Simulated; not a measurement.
# Mg2Si, carrier doping

Base system: Mg$_{2}$Si (space group Fm-3m, No. 225; a = 6.338 Å).

Carriers are added at fixed cell with a uniform background; the Fermi–Dirac width is that of 300 K.

Calculations: r2SCAN, no SOC.

Notes on the quantities. Fermi level from band edge: Fermi level relative to the doped band's edge (positive inside the band; to 0.05 eV).

```csv
case,gap between the host's bands,Fermi level from band edge
undoped,0.45 eV,–
electrons 1.5×10^21 cm⁻³,0.43 eV,+0.50 eV
electrons 2.0×10^21 cm⁻³,0.42 eV,+0.55 eV
electrons 7.0×10^21 cm⁻³,0.36 eV,+1.05 eV
holes 1.5×10^21 cm⁻³,0.50 eV,+0.25 eV
holes 2.0×10^21 cm⁻³,0.52 eV,+0.30 eV
holes 7.0×10^21 cm⁻³,0.69 eV,+0.65 eV
```

Charged cell with a jellium background: band edges are those of the host's band count, energies are not comparable with the neutral cell, and many-body gap narrowing is missing. Stability against distortions was not tested.
